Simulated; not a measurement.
Mg2Ge under load (space group I4/mmm): band-edge transport data

Given:

```xyz
3
Lattice="0.0000 3.1875 3.1566 3.1875 0.0000 3.1566 3.1875 3.1875 0.0000" Properties=species:S:1:pos:R:3 pbc="T T T"
Mg     4.7812     4.7812     4.7349
Mg     1.5937     1.5937     1.5783
Ge     0.0000     0.0000     0.0000
```

These are r2SCAN with spin-orbit coupling, rigid bands (plane waves, PAW) values and carry that method's errors. Condition of this run: uniaxial stress zz = 1 GPa (compression positive) (the target of the relaxation). Cell: cell and atoms relaxed with r2SCAN, then loaded as said.

```yaml
band_gap: 0.33 eV
electron conductivity mass (300 K, dilute): 0.24 (x), 0.24 (y), 0.37 (z) mₑ
hole conductivity mass (300 K, dilute): 0.46 (x), 0.46 (y), 0.43 (z) mₑ
effective density of states N_c (300 K): 5.3e18 cm⁻³
effective density of states N_v (300 K): 1.2e19 cm⁻³
density_of_states_mass_electrons: 0.35 mₑ
density_of_states_mass_holes: 0.62 mₑ
Seebeck coefficient, n-type 1e19 cm⁻³, 300 K: -219 μV/K
Seebeck coefficient, p-type 1e19 cm⁻³, 300 K: 305 μV/K
best p-type power factor at 300 K for τ = 10 fs (best axis; densities from 1e16 to 1e21 cm⁻³ tried, whether or not they can be reached): 14.9 μW/(cm·K²) at 3e20 cm⁻³
```

Rigid bands; masses and Seebeck coefficients take one relaxation time τ for all states and one kind of carrier; polarons and phonon drag are left out.
